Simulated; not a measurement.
# How far PBE and PBEsol part for CsSnBr3, uniaxial stress, 2 GPa compression along x

Consider CsSnBr3 in the cubic perovskite structure (space group Pm-3m, No. 221; a = 5.8962 Å). Axes: x, y, z lie along the cube axes.

(Cell as relaxed with PBE.)

Levels (PAW, earlier PAW set): PBE (420 eV, scalar-relativistic without spin-orbit coupling); PBEsol (420 eV, no spin-orbit coupling).

Each level relaxes its own structure.

| base | PBE | PBEsol |
|---|---|---|
| volume per atom | 41.00 Å³ | 38.31 Å³ |
| lattice parameter a | 5.896 Å | 5.764 Å |
| band gap | 0.65 eV | 0.22 eV |

Modification: uniaxial stress, 2 GPa compression along x, with the cell and atoms free to relax against it.

| quantity | PBE | PBEsol |
|---|---|---|
| shortest interatomic distance | 2.833 Å | … |
| band gap | 0.39 eV | … |
| energy relative to the base (free energy F) | +9.3 meV/atom | … |

Problem. Given the PBE results, estimate those of PBEsol.

Solution. 
- shortest interatomic distance, PBEsol: 2.787 Å
- band gap, PBEsol: zero
- energy relative to the base (free energy F), PBEsol: +7.5 meV/atom

PBE's shortest interatomic distance lies 0.0468 Å above PBEsol's (1.7 %); they disagree on the band gap; PBE's energy relative to the base lies 1.8 meV/atom above PBEsol's. Neither level is exact; PBEsol is the comparison here, not a measurement.

Load acts through the strain it causes; cell and atoms are relaxed under it. Beyond what the load breaks, stability against distortions was not tested. All final runs are without spin polarisation. Many cubic perovskites are stable only at high temperature; tilts and polar distortions were not tested. The zero or small gap of CsSnBr3 can change with the level of theory.
